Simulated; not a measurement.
A 120-atom cell of Fe on the Nb site in ferroelectric LiNbO3, charge +1, off equilibrium (a step of a relaxation). All values below come from PBE, PAW (plane waves to 420 eV). 2×2×2 Γ-centred k-points, spin-polarised from a moment of 2 μB. The relaxation began from the geometry relaxed at the charge before, with small random moves.

```
120
Lattice="-5.191 8.990 0.000 10.381 0.000 0.000 0.000 0.000 -14.015" Properties=species:S:1:pos:R:3 pbc="T T T"
Li    -0.015     0.033    -3.107
Li    -0.018     0.013    -9.971
Li     2.582     1.451    -5.394
Li     2.594     1.504   -12.387
Li    -0.002     2.992    -0.713
Li    -0.014     2.950    -7.714
Fe     0.005     0.000    -6.970
Nb     0.000    -0.001   -14.004
Nb     2.587     1.497    -2.333
Nb     2.598     1.473    -9.306
Nb    -0.023     2.960    -4.677
Nb     0.008     2.988   -11.667
O      1.927     0.074    -3.812
O      3.218     0.036   -10.774
O      1.539     0.238    -8.395
O      3.604     0.170    -1.449
O      0.939     1.284    -1.448
O      4.248     1.276    -8.449
O     -0.647     1.537   -13.126
O      0.593     1.456    -6.188
O      1.008     1.663   -10.779
O      4.190     1.668    -3.787
O      1.645     2.760    -3.816
O      3.535     2.782   -10.777
O      1.960     2.998    -8.460
O      3.226     3.036    -1.465
O     -1.614     3.185    -6.147
O      1.583     3.172   -13.118
O     -0.952     4.280   -13.118
O      0.943     4.228    -6.137
Li     5.194     0.011    -3.060
Li     5.194     0.018   -10.068
Li     7.865     1.489    -5.425
Li     7.774     1.505   -12.388
Li     5.186     2.991    -0.723
Li     5.182     2.997    -7.759
Nb     5.194     0.014    -7.010
Nb     5.184     0.009   -14.001
Nb     7.788     1.492    -2.336
Nb     7.842     1.480    -9.283
Nb     5.192     2.994    -4.668
Nb     5.190     2.991   -11.645
O      7.158     0.048    -3.824
O      8.425     0.038   -10.772
O      6.764     0.200    -8.433
O      8.789     0.169    -1.452
O      6.131     1.280    -1.464
O      9.452     1.246    -8.364
O      4.548     1.537   -13.124
O      5.837     1.538    -6.128
O      6.198     1.670   -10.778
O      9.382     1.646    -3.775
O      6.836     2.794    -3.788
O      8.734     2.774   -10.769
O      7.146     3.037    -8.454
O      8.425     3.038    -1.456
O      3.600     3.160    -6.123
O      6.777     3.168   -13.126
O      4.245     4.282   -13.134
O      6.126     4.290    -6.127
Li    -2.616     4.501    -3.063
Li    -2.608     4.489   -10.064
Li    -0.004     5.988    -5.413
Li    -0.005     5.989   -12.393
Li    -2.604     7.494    -0.723
Li    -2.637     7.536    -7.693
Nb    -2.610     4.493    -7.016
Nb    -2.599     4.492   -14.001
Nb    -0.006     5.997    -2.321
Nb    -0.004     5.997    -9.325
Nb    -2.558     7.516    -4.690
Nb    -2.604     7.491   -11.665
O     -0.642     4.527    -3.796
O      0.636     4.528   -10.788
O     -1.013     4.663    -8.448
O      1.008     4.666    -1.451
O     -1.655     5.790    -1.448
O      1.645     5.779    -8.446
O     -3.241     6.031   -13.118
O     -2.007     6.058    -6.133
O     -1.593     6.167   -10.786
O      1.593     6.176    -3.789
O     -0.954     7.278    -3.786
O      0.942     7.275   -10.793
O     -0.650     7.530    -8.442
O      0.641     7.523    -1.451
O     -4.268     7.737    -6.188
O     -1.019     7.667   -13.123
O     -3.539     8.774   -13.131
O     -1.653     8.761    -6.149
Li     2.598     4.477    -3.067
Li     2.603     4.489   -10.071
Li     5.200     6.027    -5.441
Li     5.185     5.982   -12.384
Li     2.596     7.488    -0.716
Li     2.644     7.505    -7.725
Nb     2.599     4.484    -7.017
Nb     2.597     4.493   -14.008
Nb     5.187     5.994    -2.333
Nb     5.189     6.058    -9.289
Nb     2.591     7.460    -4.710
Nb     2.589     7.497   -11.662
O      4.537     4.525    -3.784
O      5.827     4.540   -10.786
O      4.164     4.674    -8.453
O      6.210     4.674    -1.466
O      3.533     5.781    -1.456
O      6.807     5.766    -8.447
O      1.956     6.027   -13.118
O      3.220     6.041    -6.088
O      3.604     6.179   -10.774
O      6.759     6.177    -3.819
O      4.274     7.287    -3.827
O      6.126     7.282   -10.770
O      4.593     7.546    -8.355
O      5.827     7.528    -1.456
O      1.057     7.695    -6.131
O      4.176     7.665   -13.121
O      1.647     8.777   -13.119
O      3.624     8.797    -6.157
```

Question: Which atoms (counted from 1) feel the largest forces, and how much energy is released by the end of this relaxation?

Answer: 
| atom | Fx | Fy | Fz | size (eV/Å) |
|---|---|---|---|---|
| Nb100 | -0.57 | -0.68 | -0.82 | 1.21 |
| Nb11 | 0.22 | 1.08 | 0.28 | 1.14 |
| O120 | 0.96 | 0.30 | -0.36 | 1.06 |
| Nb71 | -0.57 | -0.35 | 0.73 | 0.99 |
| O27 | 0.55 | -0.51 | 0.55 | 0.93 |
Relaxation lowers the energy by 0.42 eV.
